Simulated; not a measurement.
Structure of amorphous Ta$_{18}$Si$_{7}$N$_{25}$ (periodic cell): The frame is taken from the quench, at a set temperature of 300 K (mean kinetic temperature of the stretch 367 K), run with the CHGNet potential and a short-range wall. N atoms were pushed apart under 1.9 Å during the dynamics, to hinder bonds among them. The volume is set by the preparation, not predicted. It is a model cell: composition and starting density were chosen by hand, and all elements were melted together. Formal charges leave 43 electrons over. Levels lie close to the Fermi energy in this frame, and no moments were tried. The stretch lasted under a few ps.

```yaml
crystal:
  lattice:
    - [8.34328, 0.00000, 0.00000]
    - [0.00000, 8.34328, 0.00000]
    - [0.00000, 0.00000, 8.34328]
  atoms:
    - { symbol: Ta, position: [0.77141, 0.80821, 0.00244] }
    - { symbol: Ta, position: [0.54830, 0.52919, 0.66649] }
    - { symbol: Ta, position: [0.65705, 0.88109, 0.66365] }
    - { symbol: Ta, position: [0.83855, 0.16470, 0.99333] }
    - { symbol: Ta, position: [0.15580, 0.14916, 0.34998] }
    - { symbol: Ta, position: [0.19211, 0.10962, 0.86693] }
    - { symbol: Ta, position: [0.43296, 0.72102, 0.95864] }
    - { symbol: Ta, position: [0.97317, 0.46251, 0.15489] }
    - { symbol: Ta, position: [0.48467, 0.16838, 0.58239] }
    - { symbol: Ta, position: [0.50845, 0.04747, 0.17855] }
    - { symbol: Ta, position: [0.96945, 0.05147, 0.63436] }
    - { symbol: Ta, position: [0.72880, 0.36959, 0.41993] }
    - { symbol: Ta, position: [0.99908, 0.71540, 0.45591] }
    - { symbol: Ta, position: [0.22253, 0.42492, 0.57491] }
    - { symbol: Ta, position: [0.08573, 0.61142, 0.84007] }
    - { symbol: Ta, position: [0.31505, 0.84537, 0.67049] }
    - { symbol: Ta, position: [0.34307, 0.50724, 0.25354] }
    - { symbol: Ta, position: [0.66629, 0.74318, 0.33141] }
    - { symbol: Si, position: [0.88727, 0.33862, 0.72499] }
    - { symbol: Si, position: [0.49715, 0.03671, 0.87466] }
    - { symbol: Si, position: [0.74048, 0.05788, 0.38697] }
    - { symbol: Si, position: [0.30215, 0.82746, 0.34581] }
    - { symbol: Si, position: [0.34386, 0.35982, 0.93552] }
    - { symbol: Si, position: [0.61257, 0.45331, 0.12115] }
    - { symbol: Si, position: [0.08225, 0.90441, 0.08901] }
    - { symbol: N, position: [0.84174, 0.96225, 0.83672] }
    - { symbol: N, position: [0.32112, 0.59176, 0.74064] }
    - { symbol: N, position: [0.49431, 0.73916, 0.52116] }
    - { symbol: N, position: [0.07535, 0.82073, 0.67180] }
    - { symbol: N, position: [0.98275, 0.71029, 0.05680] }
    - { symbol: N, position: [0.76649, 0.31950, 0.17850] }
    - { symbol: N, position: [0.23345, 0.86763, 0.95930] }
    - { symbol: N, position: [0.38046, 0.02866, 0.39754] }
    - { symbol: N, position: [0.82292, 0.88111, 0.47725] }
    - { symbol: N, position: [0.13583, 0.37676, 0.32350] }
    - { symbol: N, position: [0.99204, 0.49993, 0.62025] }
    - { symbol: N, position: [0.05999, 0.12329, 0.08740] }
    - { symbol: N, position: [0.75684, 0.97828, 0.19462] }
    - { symbol: N, position: [0.22844, 0.64224, 0.41519] }
    - { symbol: N, position: [0.65407, 0.66603, 0.82300] }
    - { symbol: N, position: [0.10081, 0.89565, 0.29557] }
    - { symbol: N, position: [0.91184, 0.17724, 0.42503] }
    - { symbol: N, position: [0.68093, 0.30772, 0.67281] }
    - { symbol: N, position: [0.45811, 0.39032, 0.44850] }
    - { symbol: N, position: [0.43734, 0.29598, 0.13031] }
    - { symbol: N, position: [0.44594, 0.77717, 0.20441] }
    - { symbol: N, position: [0.92567, 0.41600, 0.90966] }
    - { symbol: N, position: [0.23263, 0.52733, 0.02914] }
    - { symbol: N, position: [0.22157, 0.17578, 0.62398] }
    - { symbol: N, position: [0.85051, 0.57404, 0.34462] }
```

These are PBE, scalar-relativistic without spin-orbit coupling (plane waves to 420 eV, PAW) values and carry that method's errors. Sampling: one k-point at (1/4, 1/4, 1/4); Fermi-Dirac width 0.1 eV; no spin polarisation, though the count of electrons is odd. One k-point is coarse where levels lie close to the Fermi energy, as here: forces can move by some tenths of an eV/Å on a denser mesh.

**Question.** What static pressure (without the ions' kinetic part) does the frame have on this sampling and cutoff?

**Answer.** 5.66 GPa

**Question.** Give the forces on the atoms.

**Answer.** 
```csv
atom,Fx,Fy,Fz
Ta1,-1.18,-0.60,-1.38
Ta2,-1.17,-0.26,0.02
Ta3,0.89,-1.94,0.62
Ta4,-0.19,-0.45,-0.36
Ta5,-0.15,-1.73,0.13
Ta6,2.50,1.04,-0.22
Ta7,0.45,-2.23,0.33
Ta8,0.31,2.07,-0.38
Ta9,-0.81,-0.40,1.09
Ta10,0.66,0.59,-0.98
Ta11,0.48,-1.21,1.48
Ta12,-1.20,1.10,-0.49
Ta13,0.88,0.22,1.37
Ta14,1.62,-0.23,-1.26
Ta15,0.19,-0.05,0.07
Ta16,0.09,0.02,-0.87
Ta17,1.17,-0.37,0.03
Ta18,-1.62,-1.63,1.07
Si19,0.00,0.55,-0.58
Si20,-0.09,0.30,-0.20
Si21,0.60,0.05,0.70
Si22,0.41,0.94,1.07
Si23,1.05,0.04,0.84
Si24,-0.44,-0.16,-1.11
Si25,-0.75,-1.27,1.46
N26,-0.11,1.15,-0.86
N27,-1.17,1.64,0.36
N28,1.24,0.81,0.14
N29,-0.77,-1.04,0.37
N30,-0.64,-0.28,-0.19
N31,-0.16,0.10,-0.89
N32,-0.31,0.52,-1.09
N33,-2.09,-0.37,-0.50
N34,0.19,-0.01,0.92
N35,0.40,0.78,-0.68
N36,-0.58,-0.11,0.60
N37,-0.11,-0.46,-0.38
N38,-0.64,-0.62,-1.88
N39,-0.49,0.52,0.63
N40,1.20,2.14,0.94
N41,1.46,-0.20,-0.15
N42,0.09,0.45,0.49
N43,0.34,1.80,-0.65
N44,0.81,-0.45,0.86
N45,0.19,-0.22,-0.13
N46,-1.10,0.29,-0.02
N47,-0.19,-0.05,1.73
N48,0.32,-0.25,0.37
N49,-1.59,0.09,-1.25
N50,0.00,-0.65,-1.21
```
(forces in eV/Å)
